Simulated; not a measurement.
W on the 1x1 (0001) surface of hcp Co, ferromagnetic, one in a 2x2 cell, energies for each (21.5 Å²). Energies are against an atom of bcc W, without zero-point or thermal terms; each row is named by its start. No converged result for: 3 more starts.

Method: PBE (plane waves to 420 eV, PAW).

Set-up: 17 atoms, 6.0 Å thick at the start under the adsorbate (thin: gaps and levels are the slab's own); mesh 7x7x1; 0.1 eV smearing; dipole correction on; 8 atoms held, the rest relaxed; each run with such symmetry as its start has; spin-polarised, no spin-orbit, no U, no dispersion correction.

A negative adsorption energy means that the adsorbate is more stable on the surface than in its reference. Starts that drift may end in the same place. Heights count from the host atoms within 0.3 Å of the top one. The count of bonded atoms is generous: W sits in a threefold hollow with three Co at about 2.2 Å, and the other three counted are at about 3.2 Å, too far for real bonds.

```json
[
 {"starting site": "hollow Co-Co-Co", "E_ads (eV)": "…", "height (Å)": "1.57", "nearest host atom (Å)": "Co 2.21", "bonded to": "6 Co", "Δ work function (eV)": "-1.86", "lateral drift (Å)": "0.0", "moment (μB)": "23.3"},
 {"starting site": "hollow Co-Co-Co over Co at depth 2.0 Å", "E_ads (eV)": "2.92", "height (Å)": "1.57", "nearest host atom (Å)": "Co 2.20", "bonded to": "6 Co", "Δ work function (eV)": "-1.91", "lateral drift (Å)": "0.0", "moment (μB)": "23.3"},
 {"starting site": "bridge Co-Co (span 2.5 Å)", "E_ads (eV)": "2.92", "height (Å)": "1.57", "nearest host atom (Å)": "Co 2.20", "bonded to": "6 Co", "Δ work function (eV)": "-1.91", "lateral drift (Å)": "0.7", "moment (μB)": "23.3"}
]
```

### Question
What belongs in the gaps?

### Answer

- hollow Co-Co-Co, E_ads (eV): 3.15
